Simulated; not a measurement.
N on the 1x1 (111) surface of ceria (cut with top plane O), one in a 2x2 cell, energies for each (51.7 Å²). Energies are against ½ N2(g), without zero-point or thermal terms; each row is named by its start. No converged result for: 1 more start.

Host crystal: ceria, with a band gap (PBE, scalar-relativistic without spin-orbit coupling).

Computed with PBE (plane waves to 420 eV, PAW).

Set-up: 37 atoms, 7.8 Å thick at the start under the adsorbate (thin: gaps and levels are the slab's own); mesh 3x3x1; 0.01 eV smearing; dipole correction on; 16 atoms held, the rest relaxed; each run with such symmetry as its start has; spin-polarised, no spin-orbit, no U, no dispersion correction.

A negative adsorption energy means that the adsorbate is more stable on the surface than in its reference. Starts that drift may end in the same place. Heights count from the mean of the top host atoms. Where "bonded to" lists Ce alone, it goes by distance only: there N is about 3 Å from the surface atoms, keeps the free atom's 3 μB and is only weakly physisorbed, like the row marked not bonded.

```tsv
starting site	E_ads (eV)	height (Å)	nearest host atom (Å)	bonded to	change of the vacuum step (eV)	lateral drift (Å)	moment (μB)
top Ce	5.21	2.18	Ce 2.94	Ce	0.09	0.0	3.0
over O at depth 1.6 Å (the adsorbate is not bonded to the surface)	5.22	1.87	O 2.93	none within bonding distance	0.21	0.0	3.0
hollow beside O (the adsorbate paired with a surface O atom)	2.88	0.55	O 1.29	2 Ce + O	0.25	0.2	1.0
hollow beside Ce	5.21	2.23	O 3.02	Ce	0.11	0.6	3.0
bridge Ce-O (span 2.2 Å)	5.21	2.21	Ce 2.98	Ce	0.09	0.9	3.0
```
